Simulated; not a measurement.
Effect of isotropic strain −1.25 % on VPbO3

Consider VPbO$_{3}$ (space group P4mm, No. 99; a = 3.752 Å, c = 4.733 Å; ferromagnetic).

It is then changed as follows: every lattice vector is shortened by 1.25 %; the atoms relax in the strained cell.

Method: PBEsol (plane waves to 420 eV, PAW, without spin-orbit coupling), earlier PAW set. Settings: 12×12×10 k-points, 0.05 eV Fermi–Dirac smearing.

```csv
quantity,base,changed,shift
volume per atom,13.32 Å³,12.83 Å³,-0.49 Å³
space group,P4mm (No. 99),P4mm (No. 99),–
shortest interatomic distance,1.659 Å,1.673 Å,+0.014 Å
energy relative to the base (free energy F),0 meV/atom,+4.8 meV/atom,+4.8 meV/atom
"pressure (mean of the normal stresses, compression positive)",0.0 GPa,3.2 GPa,+3.2 GPa
band gap,zero,zero,–
magnetic state,ferromagnetic,ferromagnetic,–
largest site moment,0.67 μB,0.67 μB,0.00 μB
largest internal atomic displacement,–,0.051 Å,–
```

Cost of the whole job for the changed cell (relaxation, final SCF and bands): about 5 core-minutes (a rough figure).

The magnetic state is the one reached from the starting moments; the real material's order can differ, and small cells can't hold many antiferromagnetic ones. Stability against distortions was not tested. No Hubbard U is applied, and correlation can decide whether such a compound is a metal.

The program is a code for electronic structure.
